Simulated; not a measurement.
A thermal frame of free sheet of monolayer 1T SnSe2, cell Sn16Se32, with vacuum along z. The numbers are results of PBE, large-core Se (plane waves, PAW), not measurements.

```
Property                                          Result
-----------------  -------------------------------------
plane-wave cutoff                                 420 eV
k-points                                          Γ only
spin               not polarised; no spin-orbit coupling
```

A check of the k-sampling: on the last frame of the same run a denser mesh moved the PBE, large-core Se forces by 0.040 eV/Å rms and the free energy by -33 meV/atom.

```xyz
48
Lattice="15.4740 0.0000 0.0000 -7.7370 13.4009 0.0000 0.0000 0.0000 16.1901" Properties=species:S:1:pos:R:3:forces:R:3 pbc="T T T"
Se    0.0726    2.0589    9.6316  -0.465   0.087   0.535
Se    2.0055    0.7785    6.4738  -0.535   0.423   0.473
Sn   -0.1304   -0.0949    8.1426   1.207  -0.917  -0.205
Se   -1.9068    5.3874    9.5411   0.210  -0.168   0.395
Se   -0.1913    4.2656    6.3204   1.041  -0.177   0.182
Sn   -1.7989    3.0637    8.0415  -1.249   0.398   0.377
Se   -3.9404    8.5373    9.7521   0.094   0.133  -0.365
Se   -1.8667    7.5971    6.4898  -0.421  -0.468  -0.505
Sn   -3.9204    6.5085    8.0059   1.198   0.149  -0.858
Se   -5.8205   11.9955    9.7465   0.043   0.093  -0.051
Se   -4.0056   10.5814    6.5193   0.424   0.915  -0.030
Sn   -5.8419    9.5176    8.0764   0.171   0.828   0.474
Se    3.6707    2.0833    9.6912   0.564   0.291  -0.595
Se    5.3555    1.0813    6.0935   0.636  -0.700   1.094
Sn    3.7542   -0.2205    8.3256   0.029  -0.257  -0.227
Se    2.2801    5.4488    9.5319  -0.855  -0.332  -1.004
Se    3.9518    4.4053    6.0686  -0.800  -0.022  -0.344
Sn    1.8526    3.2023    7.9504   0.522   0.102  -0.398
Se    0.0244    8.7146    9.4147   0.001   0.353   1.323
Se    1.7583    7.7353    6.2573   0.296  -0.462  -0.190
Sn    0.0707    6.4946    8.0381   0.025  -0.532  -0.149
Se   -1.7240   12.0222    9.7627  -0.663   0.167  -0.943
Se   -0.1459   10.8768    6.3168   0.253   0.888  -0.108
Sn   -1.9110    9.7978    7.9119  -0.418   0.231   0.613
Se    7.4659    2.0187    9.4604   0.288   1.084  -0.064
Se    9.5200    0.8203    6.1848  -0.183   0.261   0.285
Sn    7.5245   -0.0018    7.9879   0.456  -1.603  -1.127
Se    5.7008    5.2916    9.1899   0.345   0.509   0.803
Se    7.6924    4.3736    6.1821  -0.190  -0.787  -0.572
Sn    5.5470    3.1508    7.6925   0.505  -0.501   0.292
Se    3.8806    8.4242    9.4218   0.082   0.737  -0.390
Se    5.8885    7.8363    6.0759   0.220   0.013   0.131
Sn    3.9948    6.6150    7.4934  -0.994   0.163   0.416
Se    2.0090   12.0971    9.3275  -0.411   0.166   0.544
Se    3.8490   10.8256    6.3171   0.353   0.308  -0.145
Sn    1.8754    9.8829    7.8963   0.313  -0.195  -0.098
Se   11.4407    1.9428    9.4855   0.180   0.056  -0.507
Se   13.5798    0.8135    6.3039   0.094   0.242   0.186
Sn   11.6320   -0.2160    7.8097  -0.436   0.023   0.204
Se    9.6764    5.4480    9.2946  -1.164  -0.788   0.588
Se   11.8755    4.1879    6.4683  -0.917   0.105  -0.592
Sn    9.5486    3.1310    7.6099   0.851  -0.001   0.641
Se    7.7045    8.9525    9.7955  -0.355  -0.738  -1.052
Se    9.6138    7.6606    6.1162  -0.193  -0.293   1.013
Sn    7.5740    6.4776    7.7185   1.036   0.382   0.158
Se    5.7609   11.9168    9.5288  -0.484   1.138   0.502
Se    7.9944   11.1730    6.5856  -0.440  -0.514  -0.674
Sn    5.9512    9.9562    7.8780  -0.260  -0.788  -0.037
```

At which temperature was this frame sampled?
A. 550 K
B. 2700 K
C. 1590 K
D. 940 K

A, 550 K. The rms force component is 0.57 eV/Å.
